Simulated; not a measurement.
## In(P,As,Sb): In8As3PSb4

A 16-atom cell of In(P,As,Sb) started in the zinc blende structure, site fractions P 0.125, As 0.375, Sb 0.500, short-range order -0.12 among the nearest mixed sites (0 is random, a negative value favours unlike neighbours), space group Cm at the end.

The mixing enthalpy is taken against the end members in the zinc blende type, relaxed in the same cell and mesh.

Values marked by level come from PBE (plane waves to 420 eV, PAW); HSE06 (plane waves to 420 eV, PAW). Geometries and values that name no level are of the first. Scalar-relativistic, without spin–orbit coupling; with elements this heavy it can move edges by tenths of an eV. Its k-point mesh 4×4×4, Fermi–Dirac width 0.01 eV. HSE06 ran on meshes of its own (3×3×3); its edges and gaps are taken over the mesh and over extra points off it, mostly where PBE has its edges.

| Property | Result |
|---|---|
| volume per atom | 32.56 Å³ |
| In–Sb bonds (within 1.22 times the sum of covalent radii) | 2.832 Å on average, from 2.806 to 2.864 (16) |
| As–In bonds (within 1.22 times the sum of covalent radii) | 2.720 Å on average, from 2.674 to 2.753 (12) |
| In–P bonds (within 1.22 times the sum of covalent radii) | 2.652 Å on average, from 2.614 to 2.689 (4) |
| mixing enthalpy per site of the mixed sublattice | 63 meV |
| departure of the mean lattice parameter from Vegard's line | under 0.15 %, inside the noise of the relaxations |
| PBE gap over the mesh and listed points off it | closed or nearly so |
| HSE06 gap (3×3×3 mesh) | 0.03 eV |

```yaml
crystal:
  lattice:
    - [0.00468, 6.39157, 6.39157]
    - [6.38615, 0.00638, 6.38987]
    - [6.38615, 6.38987, 0.00638]
  atoms:
    - { symbol: In, position: [0.99370, 0.01038, 0.98453] }
    - { symbol: In, position: [0.00719, 0.00729, 0.50729] }
    - { symbol: In, position: [0.98505, 0.50495, 0.00495] }
    - { symbol: In, position: [0.99370, 0.48453, 0.51038] }
    - { symbol: In, position: [0.50935, 0.99214, 0.00848] }
    - { symbol: In, position: [0.49059, 0.99841, 0.49841] }
    - { symbol: In, position: [0.51094, 0.49494, 0.99494] }
    - { symbol: In, position: [0.50935, 0.50848, 0.49214] }
    - { symbol: Sb, position: [0.12527, 0.12396, 0.12484] }
    - { symbol: P, position: [0.12599, 0.12500, 0.62500] }
    - { symbol: Sb, position: [0.12439, 0.62524, 0.12524] }
    - { symbol: Sb, position: [0.12527, 0.62484, 0.62396] }
    - { symbol: As, position: [0.62559, 0.12462, 0.12522] }
    - { symbol: Sb, position: [0.62557, 0.12491, 0.62491] }
    - { symbol: As, position: [0.62246, 0.62509, 0.12509] }
    - { symbol: As, position: [0.62559, 0.62522, 0.62462] }
```
